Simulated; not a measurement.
Starting structure for a constructed model of the (111) surface of fcc Ag, a pseudomorphic layer of W in the host's stacking (bottom of the slab: a bare face, its two planes held).

```yaml
crystal:
  lattice:
    - [2.93338, 0.00000, 0.00000]
    - [-1.46669, 2.54038, 0.00000]
    - [0.00000, 0.00000, 31.00000]
  atoms:
    - { symbol: Ag, position: [0.33333, 0.66667, 0.26325] }
    - { symbol: Ag, position: [0.66667, 0.33333, 0.34051] }
    - { symbol: Ag, position: [0.00000, 0.00000, 0.41777] }
    - { symbol: Ag, position: [0.33333, 0.66667, 0.49503] }
    - { symbol: Ag, position: [0.66667, 0.33333, 0.57229] }
    - { symbol: Ag, position: [0.00000, 0.00000, 0.64955] }
    - { symbol: W, position: [0.33333, 0.66667, 0.73675] }
```

Computed with PBE (plane waves to 420 eV, PAW).

Slab: 7 atoms, 14.7 Å thick at the start with caps and adatoms; k 15x15x1, smearing 0.1 eV, dipole-corrected; 2 atoms held, the rest relaxed; start symmetry kept, larger cells not searched; no spin, no spin-orbit, no U. Held atoms (counted from 1): 1, 2.

**Question.** Which atoms move most when this structure relaxes, how far, and what energy is gained?

**Answer.** the energy falls by 0.20 eV. In PBE it is, or lies within 0.01 eV a 1x1 cell of, the lowest of the 2 structures of its composition computed so far; subsurface sites and larger cells were not tried. Moves over a fifth of the largest (Å, atoms counted from 1):

```tsv
atom	Δx	Δy	Δz
W7	0.00	0.00	-0.34
```

Path of the relaxation:

```tsv
step	E − E_final (eV)	largest force component (eV/Å)
1	0.204	0.908
2	0.012	0.127
3	0.003	0.104
4	0.000	0.007
5	0.000	0.007
```
